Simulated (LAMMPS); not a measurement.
Melts of Al (fcc) with 50 % of Al sites Cu cooled to 300 K at several rates.

Model: classical MD, pair style adp, file AlCu.adp, run in LAMMPS.

"The crystal" in the energies is each run's starting crystal, an fcc solid solution with Cu placed at random, not the stable ordered compound. Both structures are relaxed to 0 K. A negative value therefore means only that the cooled sample lies below this solid solution, not that a glass is more stable than the best crystal.

```json
[
 {"cooling rate (K/s)": "1e+12", "energy above the crystal": "-0.207 eV/atom", "state": "crystallised", "density": "5.92 g/cm³ (one sample)", "coordination number of Al by Cu": "6.94 (counted to 3.10 Å)", "rough cost": "2.2 core-hours"},
 {"cooling rate (K/s)": "1e+13", "energy above the crystal": "-0.098 eV/atom", "state": "glass", "density": "6.01 g/cm³ (one sample)", "coordination number of Al by Cu": "6.70 (counted to 3.10 Å)", "rough cost": "26 core-minutes"},
 {"cooling rate (K/s)": "1e+14", "energy above the crystal": "-0.062 eV/atom", "state": "glass", "density": "5.98 g/cm³ (one sample)", "coordination number of Al by Cu": "6.62 (counted to 3.10 Å)", "rough cost": "4 core-minutes"}
]
```

Costs are rough and include melting and analysis.

Caution (row 1e+12): the cell keeps the atom count and shape of the starting crystal, which eases freezing.
